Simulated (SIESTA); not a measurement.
## Short convergence ladders for a (001) slab of Hf (cut from a parent of space group no. 194; 4 atoms in the cell)

```
CELL_PARAMETERS angstrom
      3.20595     0.00000     0.00000
     -1.60298     2.77643     0.00000
      0.00000     0.00000    21.61289
ATOMIC_POSITIONS crystal
  Hf 0.66667 0.33333 0.32388
  Hf 0.33333 0.66667 0.44129
  Hf 0.66667 0.33333 0.55870
  Hf 0.33333 0.66667 0.67612
```

Base method: GGA PBE, numerical atomic orbitals DZP, PseudoDojo PBE standard norm-conserving potentials (rewritten from UPF to PSML) in SIESTA 5.4.2.

Base settings: XC.functional = GGA; XC.authors = PBE; potentials = PseudoDojo PBE standard; PAO.BasisSize = DZP; PAO.EnergyShift = 0.01 Ry; MeshCutoff = 400 Ry; kgrid.MonkhorstPack = 6 6 1; OccupationFunction = FD; ElectronicTemperature = 1160.45 K; MaxSCFIterations = 150.

**The vacuum**

The k-point mesh stays at the base's, so the ladder's end is converged at best in this setting alone.

Only quantities that move along the ladder and can be compared are tabulated; forces are left out, as grid noise moves with the cell.

| vacuum between outermost atoms (Å) | free energy less the last step's (meV/atom) |
|---|---|
| 3.0 | -489.34 |
| 5.0 | -95.59 |
| 7.0 | 0.03 |
| 10.0 | -0.01 |
| 14.0 | 0.00 |
| 30.0 | 0.00 |

Smallest vacuum between outermost atoms (Å) that holds the free energy within 0.5 meV/atom of the last step, with all finer ones: 7.0; the step before is off by 96 meV/atom.

**The k-point mesh**

Only quantities that move along the ladder and can be compared are tabulated.

```tsv
kgrid.MonkhorstPack	free energy less the last step's (meV/atom)	largest difference of a force vector from the last step's (eV/Å)
2 2 1	-494.32	2.044
4 4 1	-15.61	0.171
6 6 1	10.24	0.054
7 7 1	2.87	0.026
10 10 1	0.86	0.017
30 30 1	0.00	0.000
```

Coarsest kgrid.MonkhorstPack that holds the free energy within 5 meV/atom of the last step, with all finer ones: 7 7 1; the step before is off by 10 meV/atom.

Coarsest kgrid.MonkhorstPack that holds the forces within 0.02 eV/Å: not settled: the last two steps still differ by 0.017 eV/Å, over half the tolerance, so the ladder does not show it.

**The cutoff of the real-space grid**

The k-point mesh stays at the base's, so the ladder's end is converged at best in this setting alone.

Only quantities that move along the ladder and can be compared are tabulated.

```csv
MeshCutoff,free energy less the last step's (meV/atom)
200 Ry (207 Ry used),-3.30
240 Ry (276 Ry used),-1.02
280 Ry (323 Ry used),-0.90
400 Ry (431 Ry used),-0.31
480 Ry (491 Ry used),-0.14
800 Ry (826 Ry used),0.00
```

Coarsest MeshCutoff that holds the free energy within 2 meV/atom of the last step, with all finer ones: 240 Ry (276 Ry used); the step before is off by 3.3 meV/atom.

On the base run: the starting cell has typed, rounded lattice constants, without a prior relaxation at this level. The slab is cut from that crystal, and its faces are unrelaxed. Its lattice was rescaled by up to half a per cent. Values carry the incompleteness of an atom-centred basis.
